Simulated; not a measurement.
Consider a (110) superlattice of 7 layers of GaSb and 7 of HgTe (both in the zinc blende type), in-plane lattice that of GaSb; the cell holds Ga7Sb7Hg7Te7; the substrate's cell, relaxed on its own mesh, departs from cubic by 0.3 %. Offsets are the edge of HgTe less that of GaSb.

Levels used, each named beside its values: PBE (plane waves to 420 eV, PAW); r2SCAN (plane waves to 500 eV, PAW); HSE06 (plane waves to 420 eV, PAW); HSE06 with spin-orbit coupling (plane waves to 420 eV, PAW). Geometries and values that name no level are of the first. Values not marked SOC have no spin–orbit coupling. Its k-point mesh 7×5×1, Fermi–Dirac width 0.01 eV. HSE06 ran on meshes of its own (4×3×1, 5×3×5, 5×3×4, 4×3×4); its edges and gaps are taken over the mesh and over extra points off it, mostly where PBE has its edges.

### Question
Predict its period, gap and band alignment.

### Answer
* **period**: 32.87 Å
* **in-plane lattice vector**: 4.400 Å
* **PBE gap of the superlattice over the mesh and listed points off it**: under 0.05 eV
* **HSE06 gap of the superlattice over the mesh and listed points off it**: 0.15 eV
* **r2SCAN gap of the superlattice over the mesh and listed points off it**: under 0.05 eV
* **HSE06+SOC gap of the superlattice over the mesh and listed points off it**: 0.11 eV
* **valence offset with the HSE06 line-up**: +0.11 eV
* **conduction offset with the HSE06 line-up**: -0.23 eV
* **valence offset (HSE06+SOC)**: +0.06 eV
* **conduction offset (HSE06+SOC)**: -0.02 eV
